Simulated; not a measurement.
Consider ZrN in the rock salt structure (space group Fm-3m, No. 225; a = 4.595 Å; relaxed with 0.1 eV smearing). Axes: x, y, z lie along the cube axes.

All numbers come from an electronic-structure code, PBE, PAW, cutoff 420 eV, no SOC.

A first run, uniaxial strain ε_xx = −1.83 %, gives secant values C11 ≈ 590 GPa and C12 ≈ 110 GPa from its stress. A second run applies biaxial strain +1.17 %, plane normal [001], relaxed out of plane.

Task: What does linear elasticity predict for −ε⊥/ε∥ in the second run, and what does the run give?

Result: Linear elasticity: 2 C12/C11 = 0.37. The run gives 0.41; any difference comes from nonlinear terms at these strains and numerical noise.

Stability against distortions was not tested. All final runs are without spin polarisation.
